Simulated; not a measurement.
Band offset of AlP/GaP (001) on GaAs by the potential line-up, from a (001) superlattice of 13 double layers of AlP and 7 of GaP (both in the zinc blende type), in-plane lattice that of GaAs; the cell holds Al13P20Ga7. Offsets are the edge of GaP less that of AlP.

Values marked by level come from PBE (plane waves to 420 eV, PAW); HSE06 (plane waves to 420 eV, PAW). Geometries and values that name no level are of the first. No spin–orbit coupling; PBE gaps are too small against experiment. Its k-point mesh 6×6×1, Fermi–Dirac width 0.01 eV. HSE06 ran on meshes of its own (5×5×4); its edges and gaps are taken over the mesh and over extra points off it, mostly where PBE has its edges.

```tsv
quantity (eV)	AlP	GaP
valence edge over the bulk's mean potential (HSE06)	2.177	2.800
conduction edge over the same (HSE06)	4.045	4.474
```

In the superlattice the mean electrostatic potential energy in GaP lies -0.142 eV against that in AlP (PBE).

Question: Work out the offsets and the type of alignment.

Answer: Valence: 2.800 − (2.177) + (-0.142) = +0.48 eV. Conduction: 4.474 − (4.045) + (-0.142) = +0.29 eV. The junction is type II (staggered).
